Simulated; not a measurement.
## Effect of x(Ge) = 0.625, 12 atoms, Cm (arrangement A) on ZrSe2

Consider ZrSe2 in the CdI2 type structure (space group P-3m1, No. 164; a = 3.7351 Å, c = 6.0315 Å; layered, stacked along the Cartesian z axis).

The other end (x = 1) is ZrGe₂ (space group P-3m1, No. 164; a hypothetical phase, not in the database extracts checked): 19.78 Å³/atom, gap zero; this end may not be an ambient phase.

One thing is altered: Ge replaces 62.5 % of the Se, ordered in a cell of 12 atoms (starting symmetry Cm) and fully relaxed.

All numbers come from PBE-D3(BJ)/PAW, no spin-orbit coupling. Γ-centred 8×8×8 mesh, Fermi–Dirac width 0.05 eV, for the changed cell.

| quantity | base | changed | shift |
|---|---|---|---|
| volume per atom | 24.29 Å³ | 20.49 Å³ | -3.80 Å³ |
| density | 5.68 g/cm³ | 6.52 g/cm³ | +0.84 g/cm³ |
| shortest interatomic distance | 2.684 Å | 2.512 Å | -0.172 Å |
| band gap | zero | zero | – |
| mixing energy (to 0.01 eV only: unlike meshes or grids) (against an end that may be hypothetical) | – | -0.12 eV/atom | – |
| deviation of the volume from the linear (Vegard-type) interpolation | – | -4.6 % | – |

Each cell is one ordered arrangement of few atoms, which overstates ordering effects compared with a random alloy. No phonon test of stability was made. The final runs are not spin-polarised. ZrGe2 has a high density of states at the Fermi level and may be magnetic at this level. Gaps under 0.05 eV, about the width of the smearing, are given as zero. A zero or small gap of ZrSe2 can be the functional's error rather than a property of the material.
